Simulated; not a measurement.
The reference is SiC in the zinc blende structure (space group F-43m, No. 216).

```xyz
2
Lattice="0.0000 2.1899 2.1899 2.1899 0.0000 2.1899 2.1899 2.1899 0.0000" Properties=species:S:1:pos:R:3 pbc="T T T"
C      3.2848     3.2848     3.2848
Si     0.0000     0.0000     0.0000
```

Cartesian axes are those of the cell as printed.

The values are results of PBE (plane waves to 420 eV, PAW, spin-orbit coupling left out), earlier PAW set, not measurements.

Before the change:

- Valence-band top at Γ: 0.00, 0.00, 0.00 eV

Perturbation: uniaxial stress, 2 GPa tension along x, with the cell and atoms free to relax against it.

Question: Estimate the effect on the valence-band top at Γ, mean lateral Poisson ratio and energy relative to the base.

Answer: The valence-band top at Γ (three highest levels, from the VBM) goes from 0.00, 0.00, 0.00 eV to 0.00, 0.00, -0.05 eV; the mean lateral Poisson ratio comes out as 0.25; the energy increases by 0.4 meV/atom.

The levels and masses belong to the bands next to the band gap. Load acts through the strain it causes; cell and atoms are relaxed under it. Stability under load was not tested beyond the relaxation.

The program is a code for electronic structure.
